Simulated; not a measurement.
The parent structure is CdS in the zinc blende structure (space group F-43m, No. 216).

```
CdS
1.0
    0.00000     2.96355     2.96355
    2.96355     0.00000     2.96355
    2.96355     2.96355     0.00000
S Cd
1 1
Direct
  0.75000   0.75000   0.75000
  0.00000   0.00000   0.00000
```

Cartesian axes are those of the cell as printed.

Level of theory: plane-wave PAW DFT at the PBE level (unnamed code 420 eV), no SOC, earlier PAW set.

Free-standing slabs (2 atom(s) a layer) normal to [110] with 15 Å of vacuum; in-plane cell held at bulk.

One change was made to it. Results:

The band gap increases by 1.05 eV (1.04 eV → 2.09 eV); the gap character comes out as direct at Γ.

Question: What was done to the base?
(A) 2 layers
(B) 4 layers
(C) 6 layers
(D) 1 layer
(E) 7 layers

Answer: A, 2 layers. For comparison, the band gap in the other runs: 6 layers gives 1.48 eV; 4 layers gives 1.66 eV; 7 layers gives 1.42 eV; 1 layer gives 1.97 eV.

Stability against distortions was not tested. Labels are those of the standard path for the cell's own space group.
